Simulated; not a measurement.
Results of G0W0@PBEsol (hard PAW, contour deformation, complete-basis limit) for Si (Cmcm, No. 63, 12 atoms in the cell; start mp-1095269; another form than the element's usual one).

Settings: largest k mesh 8×8×2 (not extrapolated in the mesh).

Cell (relaxed with PBEsol):

```cif
data_Si12
_chemical_formula_sum 'Si12'
_space_group_name_H-M_alt 'P 1'
_space_group_IT_number 1
_cell_length_a 5.67809
_cell_length_b 5.67809
_cell_length_c 12.64643
_cell_angle_alpha 90.000
_cell_angle_beta 90.000
_cell_angle_gamma 140.601
loop_
_space_group_symop_operation_xyz
  'x, y, z'
loop_
_atom_site_label
_atom_site_type_symbol
_atom_site_fract_x
_atom_site_fract_y
_atom_site_fract_z
_atom_site_occupancy
Si1 Si 0.75695 0.24305 0.44516 1
Si2 Si 0.24305 0.75695 0.55484 1
Si3 Si 0.24305 0.75695 0.94516 1
Si4 Si 0.75695 0.24305 0.05484 1
Si5 Si 0.42891 0.57109 0.65714 1
Si6 Si 0.57109 0.42891 0.34286 1
Si7 Si 0.57109 0.42891 0.15714 1
Si8 Si 0.42891 0.57109 0.84286 1
Si9 Si 0.97114 0.02886 0.40935 1
Si10 Si 0.02886 0.97114 0.59065 1
Si11 Si 0.02886 0.97114 0.90935 1
Si12 Si 0.97114 0.02886 0.09065 1
```

**Question.** Predict the band gap.

**Answer.** 
* **band gap**: 1.00 eV (indirect)

Note: the gap holds a correction of +0.26 eV to the complete basis.

A start named mp-… is a Materials Project structure, which need not be a measured phase.
